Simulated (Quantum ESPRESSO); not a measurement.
Input and output of a dielectric-response calculation for TlIO3 (R3m, 5 atoms in the cell) (Quantum ESPRESSO).

Method: LDA (PZ), GBRV 1.5 ultrasoft (LDA) pseudopotentials (plane waves; Quantum ESPRESSO).

```xyz
5
Lattice="3.1602 -1.8246 2.6634 0.0000 3.6491 2.6634 -3.1602 -1.8246 2.6634" Properties=species:S:1:pos:R:3 pbc="T T T"
Tl     0.0000     0.0000     0.0699
I      0.0000     0.0000     4.0100
O      1.3949    -0.8053     4.8662
O      0.0000     1.6107     4.8662
O     -1.3949    -0.8053     4.8662
```

Reference input (self-consistent single point, DFT, LDA (PZ), plane waves, GBRV 1.5 ultrasoft (LDA) pseudopotentials): ecutwfc = 40 Ry; ecutrho = 200 Ry; occupations = smearing; smearing = fd; degauss = 0.00147 Ry; potentials = {Tl: tl_lda_v1.2.uspp.F.UPF, I: i_lda_v1.uspp.F.UPF, O: o_lda_v1.2.uspp.F.UPF}; K_POINTS = automatic 3 3 3 0 0 0; conv_thr = 1e-10 Ry; mixing_beta = 0.5. This run's input differs from it in these lines:

```diff
@@ -14,7 +14,6 @@
     ntyp = 3
-    ecutwfc = 40
-    ecutrho = 200
-    occupations = 'smearing'
-    smearing = 'fd'
-    degauss = 0.00147
+    ecutwfc = 52
+    ecutrho = 260
+    occupations = 'fixed'
+    nbnd = 27
 /
```

Step 2 (ph.x):

```fortran
phonons at the zone centre
&INPUTPH
    prefix = 'TlIO3'
    outdir = './work'
    tr2_ph = 1.0d-14
    trans = .false.
    epsil = .true.
    zeu = .true.
/
0.0 0.0 0.0
```

Output (repeated stretches shortened):

Output of step 1:

```
     Self-consistent Calculation

     iteration #  1     ecut=    52.00 Ry     beta= 0.50

     negative rho (up, down):  4.939E-02 0.000E+00

     total energy              =    -305.56008098 Ry
     estimated scf accuracy    <       1.60468563 Ry

     iteration #  2     ecut=    52.00 Ry     beta= 0.50

     negative rho (up, down):  4.927E-02 0.000E+00

     total energy              =    -306.02676489 Ry
     estimated scf accuracy    <       0.77764481 Ry

     iteration #  3     ecut=    52.00 Ry     beta= 0.50

     negative rho (up, down):  4.904E-02 0.000E+00

     total energy              =    -306.16128948 Ry
     estimated scf accuracy    <       0.01141391 Ry

   [... 6 blocks of this kind left out ...]

     iteration # 10     ecut=    52.00 Ry     beta= 0.50

     negative rho (up, down):  4.890E-02 0.000E+00

     total energy              =    -306.16319765 Ry
     estimated scf accuracy    <          5.8E-10 Ry

     iteration # 11     ecut=    52.00 Ry     beta= 0.50

     negative rho (up, down):  4.890E-02 0.000E+00
     End of self-consistent calculation

     highest occupied, lowest unoccupied level (ev):     4.5565    8.5359

!    total energy              =    -306.16319765 Ry
     estimated scf accuracy    <          4.2E-11 Ry

     convergence has been achieved in  11 iterations

     negative rho (up, down):  4.890E-02 0.000E+00

     Forces acting on atoms (cartesian axes, Ry/au):

     atom    1 type  1   force =     0.00000000    0.00000000    0.00423305
     atom    2 type  2   force =     0.00000000    0.00000000   -0.02110094
     atom    3 type  3   force =     0.01381179   -0.00797424    0.00562263
     atom    4 type  3   force =     0.00000000    0.01594848    0.00562263
     atom    5 type  3   force =    -0.01381179   -0.00797424    0.00562263

     Total force =     0.036347     Total SCF correction =     0.000011

     negative rho (up, down):  4.890E-02 0.000E+00
          total   stress  (Ry/bohr**3)                   (kbar)     P=      -30.24
  -0.00020129   0.00000000  -0.00000000          -29.61        0.00       -0.00
   0.00000000  -0.00020129  -0.00000000            0.00      -29.61       -0.00
  -0.00000000  -0.00000000  -0.00021406           -0.00       -0.00      -31.49

   JOB DONE.
```

Output of step 2:

```
     Reading xml data from directory:

     ./work/TlIO3.save/

     G-vector sticks info
     --------------------
     sticks:   dense  smooth     PW     G-vecs:    dense   smooth      PW
     Sum        1501    1211    337                44029    31547    4681

     negative rho (up, down):  4.890E-02 0.000E+00
     Reading collected, re-writing distributed wavefunctions in ./work/

     Number and degeneracy of irreps per q-point
       N         xq(1)         xq(2)         xq(3)   N irreps
       1   0.000000000   0.000000000   0.000000000      10
        1   1   1   1   1   2   2   2   2   2

     Calculation of q =    0.0000000   0.0000000   0.0000000

     phonons at the zone centre

     bravais-lattice index     =            5
     lattice parameter (alat)  =       8.5373  a.u.
     unit-cell volume          =     621.8213 (a.u.)^3
     number of atoms/cell      =            5
     number of atomic types    =            3
     kinetic-energy cut-off    =      52.0000  Ry
     charge density cut-off    =     260.0000  Ry
     convergence threshold     =      1.0E-14
     beta                      =       0.7000
     number of iterations used =            4
   [... lines left out ...]

     Mode symmetry, C_3v (3m)   point group:

     Electric field:
     Dielectric constant
     Born effective charges as d Force / d E

     Atomic displacements:
     There are   10 irreducible representations

     Representation     1      1 modes -  To be done

     Representation     2      1 modes -  To be done

     Representation     3      1 modes -  To be done

     Representation     4      1 modes -  To be done

     Representation     5      1 modes -  To be done

     Representation     6      2 modes -  To be done

     Representation     7      2 modes -  To be done

     Representation     8      2 modes -  To be done

     Representation     9      2 modes -  To be done

     Representation    10      2 modes -  To be done
     Electric Fields Calculation

      iter #   1   av.it.:   8.7
      thresh= 1.000E-02 alpha_mix =  0.700 |ddv_scf|^2 =  4.283E-07

      iter #   2   av.it.:  18.8
      thresh= 6.545E-05 alpha_mix =  0.700 |ddv_scf|^2 =  1.604E-06

   [... 6 blocks of this kind left out ...]

      iter #   9   av.it.:  17.6
      thresh= 2.239E-08 alpha_mix =  0.700 |ddv_scf|^2 =  2.150E-15

     End of electric fields calculation
          Dielectric constant in cartesian axis

          (       4.542796881       0.000000000       0.000000000 )
          (       0.000000000       4.542796881       0.000000000 )
          (       0.000000000       0.000000000       3.902582010 )

          Effective charges (d Force / dE) in cartesian axis without acoustic sum rule applied (asr)

           atom    1  Tl    Mean Z*:        1.88291
      Ex  (        1.95408        0.00000        0.00000 )
      Ey  (        0.00000        1.95408       -0.00000 )
      Ez  (        0.00000       -0.00000        1.74057 )
           atom    2  I     Mean Z*:        4.23899
      Ex  (        4.80754        0.00000        0.00000 )
      Ey  (        0.00000        4.80754       -0.00000 )
      Ez  (        0.00000       -0.00000        3.10189 )
           atom    3  O     Mean Z*:       -1.91117
      Ex  (       -2.49811        0.63568       -0.67753 )
      Ey  (        0.63568       -1.76409        0.39117 )
      Ez  (       -0.13517        0.07804       -1.47130 )
           atom    4  O     Mean Z*:       -1.91117
      Ex  (       -1.39709       -0.00000        0.00000 )
      Ey  (       -0.00000       -2.86512       -0.78235 )
      Ez  (        0.00000       -0.15608       -1.47130 )
   [... lines left out ...]
      E*x (        4.73388        0.00000       -0.00000 )
      E*y (        0.00000        4.73388        0.00000 )
      E*z (       -0.00000        0.00000        3.01618 )
           atom    3  O     Mean Z*:       -1.98885
      E*x (       -2.57178        0.63568       -0.67753 )
      E*y (        0.63568       -1.83776        0.39117 )
      E*z (       -0.13517        0.07804       -1.55701 )
           atom    4  O     Mean Z*:       -1.98885
      E*x (       -1.47075       -0.00000        0.00000 )
      E*y (       -0.00000       -2.93879       -0.78235 )
      E*z (        0.00000       -0.15608       -1.55701 )
           atom    5  O     Mean Z*:       -1.98885
      E*x (       -2.57178       -0.63568        0.67753 )
      E*y (       -0.63568       -1.83776        0.39117 )
      E*z (        0.13517        0.07804       -1.55701 )
   JOB DONE.
```

The run converged in 11 iterations. 

Summary of the result:
* **Free energy E − TS**: -4165.5625 eV
* **Top of the valence band (on the code's own zero)**: 4.56 eV
* **Gap on the k-point mesh**: 3.98 eV
* **Pressure**: -3.02 GPa
* **Largest force (vector length)**: 0.543 eV/Å
* **ε∞ at this k-point mesh, which may be far from converged in small-gap cells (xx, yy, zz)**: 4.54, 4.54, 3.90
* **Born charges at this mesh (mean of the diagonal, e)**: Tl 1.81, I 4.16, O -1.99, O -1.99, O -1.99

The starting cell comes from a database of computed structures (which also holds hypothetical and non-ambient phases and stackings), without a prior relaxation at this level. Its lattice was rescaled by up to half a per cent. Spin-orbit coupling is off.
